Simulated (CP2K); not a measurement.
A self-consistent single point of Hf₂Ge (I4/mcm, 6 atoms in the cell) with CP2K

Level of theory: CP2K with PBEsol, GPW, DZVP-MOLOPT-SR-GTH basis, GTH-PBE potentials (GTH_POTENTIALS).

The input file:

```
&GLOBAL
  PROJECT hf2ge
  RUN_TYPE ENERGY_FORCE
  PRINT_LEVEL LOW
&END GLOBAL
&FORCE_EVAL
  METHOD Quickstep
  STRESS_TENSOR ANALYTICAL
  &DFT
    BASIS_SET_FILE_NAME BASIS_MOLOPT
    POTENTIAL_FILE_NAME GTH_POTENTIALS
    &QS
      METHOD GPW
      EPS_DEFAULT 1E-10
    &END QS
    &MGRID
      CUTOFF 500
      REL_CUTOFF 40
      NGRIDS 5
    &END MGRID
    &SCF
      SCF_GUESS ATOMIC
      EPS_SCF 1E-6
      MAX_SCF 100
      ADDED_MOS 10
      &DIAGONALIZATION
        ALGORITHM STANDARD
      &END DIAGONALIZATION
      &MIXING
        METHOD BROYDEN_MIXING
        ALPHA 0.2
        NBUFFER 10
        BETA 1.5
      &END MIXING
      &SMEAR ON
        METHOD GAUSSIAN
        SIGMA [eV] 0.1
      &END SMEAR
    &END SCF
    &KPOINTS
      SCHEME MONKHORST-PACK 5 5 5
    &END KPOINTS
    &XC
      &XC_FUNCTIONAL
        &PBE
          PARAMETRIZATION PBESOL
        &END PBE
      &END XC_FUNCTIONAL
    &END XC
    &PRINT
      &MO
        EIGENVALUES T
        OCCUPATION_NUMBERS T
        NDIGITS 8
        FILENAME mo
        &EACH
          QS_SCF 0
        &END EACH
        ADD_LAST NUMERIC
      &END MO
      &MULLIKEN OFF
      &END MULLIKEN
    &END PRINT
  &END DFT
  &SUBSYS
    &CELL
      A 5.30063700 0.00000000 0.00000000
      B -2.70954000 4.55578100 0.00000000
      C -1.29554800 -2.27789000 4.60755000
      PERIODIC XYZ
    &END CELL
    &COORD
      SCALED
      Hf       0.34424000     0.15576000     0.50000000
      Hf       0.65576000     0.84424000     0.50000000
      Hf       0.15576000     0.65576000     0.81152000
      Hf       0.84424000     0.34424000     0.18848000
      Ge       0.25000000     0.25000000     0.00000000
      Ge       0.75000000     0.75000000     0.00000000
    &END COORD
    &KIND Hf
      BASIS_SET DZVP-MOLOPT-SR-GTH
      POTENTIAL GTH-PBE-q12
    &END KIND
    &KIND Ge
      BASIS_SET DZVP-MOLOPT-SR-GTH
      POTENTIAL GTH-PBE-q4
    &END KIND
  &END SUBSYS
  &PRINT
    &FORCES ON
    &END FORCES
    &STRESS_TENSOR ON
    &END STRESS_TENSOR
  &END PRINT
&END FORCE_EVAL
```

The program printed (abridged):

```
 GLOBAL| Method name                                                        CP2K
 GLOBAL| Project name                                                      hf2ge
 GLOBAL| Run type                                                   ENERGY_FORCE

 TOTAL NUMBERS AND MAXIMUM NUMBERS

  Total number of            - Atomic kinds:                                   2
                             - Atoms:                                          6
                             - Shell sets:                                     6
                             - Shells:                                        42
                             - Primitive Cartesian functions:                 32
                             - Cartesian basis functions:                    152
                             - Spherical basis functions:                    130

  Maximum angular momentum of- Orbital basis functions:                        3
                             - Local part of the GTH pseudopotential:          2
                             - Non-local part of the GTH pseudopotential:      4

 SCF PARAMETERS         Density guess:                                    ATOMIC
                        max_scf:                                             100
                        max_diis:                                              4
                        eps_scf:                                        1.00E-06
                        eps_diis:                                       1.00E-01
                        eps_eigval:                                     1.00E-05
                        level_shift [a.u.]:                             0.000000
                        added MOs                                        10    0
                        Mixing method:                            BROYDEN_MIXING
                                                charge density mixing in g-space
                        Smear method:                                   GAUSSIAN
                        Smearing width (sigma) [a.u.]:                  3.67E-03
                        Accuracy threshold:                             1.00E-10
                        No outer SCF

 Extrapolation method: initial_guess

 Number of electrons:                                                         56
 Number of occupied orbitals:                                                 28
 Number of molecular orbitals:                                                38

 Number of orbital functions:                                                130
 Number of independent orbital functions:                                    130

 SCF WAVEFUNCTION OPTIMIZATION

  Step     Update method      Time    Convergence         Total energy    Change
     1 NoMix/Diag. 0.20E+00      -     1.53192669      -206.0445991139 -2.06E+02
     2 Broy./Diag. 0.20E+00      -     0.03256408      -207.0969790350 -1.05E+00
     3 Broy./Diag. 0.20E+00      -     0.19696960      -205.6086881356  1.49E+00
     4 Broy./Diag. 0.20E+00      -     0.00660530      -204.8135870254  7.95E-01
     5 Broy./Diag. 0.20E+00      -     0.00998143      -204.7246320353  8.90E-02
     6 Broy./Diag. 0.20E+00      -     0.00124228      -204.6878764859  3.68E-02
     7 Broy./Diag. 0.20E+00      -     0.00191333      -204.6709281301  1.69E-02
   [... 2 lines left out ...]
    10 Broy./Diag. 0.20E+00      -     0.00000669      -204.6658631444 -4.87E-04
    11 Broy./Diag. 0.20E+00      -     0.00002370      -204.6664411562 -5.78E-04
    12 Broy./Diag. 0.20E+00      -     0.00000122      -204.6665866897 -1.46E-04
    13 Broy./Diag. 0.20E+00      -     0.00000292      -204.6666715215 -8.48E-05
    14 Broy./Diag. 0.20E+00      -     0.00000011      -204.6666765178 -5.00E-06

  *** SCF run converged in    14 steps ***

  Electronic density on regular grids:        -55.9999999980        0.0000000020
  Core density on regular grids:               55.9999999913       -0.0000000087
  Total charge density on r-space grids:       -0.0000000067
  Total charge density g-space grids:          -0.0000000067

  Overlap energy of the core charge distribution:               0.00000000279002
  Self energy of the core charge distribution:               -306.87137136883251
  Core Hamiltonian energy:                                     66.24596745739520
  Hartree energy:                                              62.58348980098242
  Exchange-correlation energy:                                -26.62427001312180
  Smearing free energy correction:                             -0.00049239702475
  Fermi energy:                                                 0.38225136906822

  Total energy:                                              -204.66667651781955
  Total energy (extrapolated to sigma->0):                   -204.66643031930718

 ENERGY| Total FORCE_EVAL ( QS ) energy [hartree]           -204.666667876412134

 FORCES| Atomic forces [hartree/bohr]
 FORCES|   Atom     x               y               z               |f|
 FORCES|      1  5.23078235E-03 -2.97492804E-03 -6.75704020E-08   6.01758098E-03
 FORCES|      2 -5.23077304E-03  2.97492445E-03  7.18066076E-08   6.01757111E-03
 FORCES|      3  1.52438283E-07 -6.46400672E-07 -6.01484255E-03   6.01484259E-03
 FORCES|      4 -1.54716883E-07  6.46351937E-07  6.01483770E-03   6.01483774E-03
 FORCES|      5 -2.95852439E-08  1.31114743E-08 -8.13053286E-09   3.33661951E-08
 FORCES|      6  2.25517061E-08 -9.47204304E-09  8.74669437E-09   2.59769842E-08
 FORCES| Sum    -2.72316720E-12 -3.95826115E-13  1.68706841E-12
 FORCES| Total atomic force                                       3.22777288E-12

 STRESS| Analytical stress tensor [bar]
 STRESS|                        x                   y                   z
 STRESS|      x        5.27074311104E+04  -7.02632026953E+03  -1.27973184280E+00
 STRESS|      y       -7.02632026953E+03   4.43503003550E+04  -2.04189217555E+00
 STRESS|      z       -1.27973184280E+00  -2.04189217555E+00   5.66976210297E+04
 STRESS| 1/3 Trace                                             5.12517841650E+04
```

The run converged in 14 iterations.

The starting cell comes from a database of computed structures (which also holds hypothetical and non-ambient phases and stackings), without a prior relaxation at this level. Its lattice was rescaled by a random factor within 2.5 % of one. Values carry the incompleteness of an atom-centred basis. The potentials were made for another functional than the one used. With a pressure of about 5 GPa the cell is away from its equilibrium volume at this level.

Cost on one core of a shared machine: roughly 80 s.
